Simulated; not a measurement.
The parent structure is C in the diamond structure (space group Fd-3m, No. 227; a = 3.572 Å). Axes: x, y, z lie along the cube axes.

(Cell as relaxed with PBE.)

Levels (PAW): PBE (420 eV, without spin-orbit coupling); PBEsol (420 eV, no spin-orbit coupling).

Each level relaxes its own structure.

```json
[
 {"base": "volume per atom", "PBE": "5.69 Å³", "PBEsol": "5.61 Å³"},
 {"base": "lattice parameter a", "PBE": "3.572 Å", "PBEsol": "3.554 Å"},
 {"base": "band gap", "PBE": "4.13 eV", "PBEsol": "4.03 eV"}
]
```

Perturbation: biaxial strain −1.12 %, plane normal [110], relaxed out of plane (Cartesian); in-plane vectors clamped, the third vector and the atoms free.

| quantity | PBE | PBEsol |
|---|---|---|
| pressure (mean of the normal stresses, compression positive) | 9.47 GPa | (withheld) |
| ratio −ε⊥/ε∥ | 0.15 | (withheld) |

Given the PBE results, estimate those of PBEsol.


- pressure (mean of the normal stresses, compression positive), PBEsol: 9.77 GPa
- ratio −ε⊥/ε∥, PBEsol: 0.16

PBE's pressure lies 0.30 GPa below PBEsol's. Neither level is exact; PBEsol is the comparison here, not a measurement.

No phonon test of stability was made.
